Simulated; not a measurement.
Reference: Si (P6_3/mmc), PBEsol with spin-orbit coupling, rigid bands (plane waves, PAW); axes and stresses refer to this cell.

```
CELL_PARAMETERS angstrom
      3.82497     0.00000     0.00000
     -1.91248     3.31252     0.00000
      0.00000     0.00000     6.32371
ATOMIC_POSITIONS crystal
  Si 0.33333 0.66667 0.06299
  Si 0.66667 0.33333 0.93701
  Si 0.66667 0.33333 0.56299
  Si 0.33333 0.66667 0.43701
```

- Seebeck coefficient, p-type 1e19 cm⁻³ = 243 μV/K
- hole mass along x = 0.40 mₑ
- band gap = 0.28 eV

After one change the values are Seebeck coefficient, p-type 1e19 cm⁻³ 245 μV/K; hole mass along x 0.40 mₑ; band gap 0.33 eV. Name the change that produced these shifts.
A. biaxial stress xx = yy = 2 GPa (compression positive)
B. hydrostatic pressure -2 GPa
C. biaxial stress xx = yy = 1 GPa (compression positive)
D. biaxial stress xx = yy = -2 GPa (compression positive)

B, hydrostatic pressure -2 GPa

Masses are for dilute carriers at 300 K, harmonic means over directions unless an axis is named. Seebeck coefficients are for the stated density at 300 K, with one relaxation time for all states and whether or not that doping can be reached. Stresses and pressures are the targets of the relaxation.  The structure type is held under load, also where the real crystal would transform.

Si (P6_3/mmc) is not the form stable at room temperature and pressure; it is a metastable, high-pressure, high- or low-temperature or hypothetical form.
